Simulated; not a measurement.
Take SrTiO$_{3}$ in the cubic perovskite structure (space group Pm-3m, No. 221; a = 3.9364 Å) as the base. Axes: x, y, z lie along the cube axes.

Calculations: PBE, PAW, 420 eV (spin-orbit coupling left out).

One thing is altered: a pure shear with ε_xy = ε_yx = 0.0067; the atoms relax in the strained cell.

Q: Predict the stress tensor and what it implies for the stiffness.

A: Stress of the strained cell less that of the base (GPa, compression positive):
```
   0.02   -1.47    0.00
  -1.47    0.02    0.00
   0.00    0.00    0.01
```

Then −Δσ/γ with γ = 2ε = 0.0134 gives relaxed-ion elastic constants: C66 ≈ 110 GPa.

No phonon test of stability was made. The final runs are not spin-polarised. Many cubic perovskites are stable only at high temperature; tilts and polar distortions were not tested.
